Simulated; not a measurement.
Consider TiSi$_{2}$ (space group Fddd, No. 70; a = 4.806 Å, b = 8.265 Å, c = 8.565 Å). Axes: x, y, z lie along a, b, c of the conventional cell.

All numbers come from PBE, without spin-orbit coupling.

Perturbation: strain tensor (xx, yy, zz, yz, xz, xy) = (−0.51, +1.13, −0.09, +0.75, +2.19, −1.65) %; the atoms relax in the strained cell.

Question: Predict the new largest internal atomic displacement and energy relative to the base.

Answer: The largest internal atomic displacement comes out as 0.043 Å; the energy grows by 17 meV/atom.

Without a gap, meshes like the base's 13×13×13 leave anisotropic stresses uncertain by several tenths of a GPa, and small strain energies with them. Stability against distortions was not tested. The final runs are not spin-polarised.
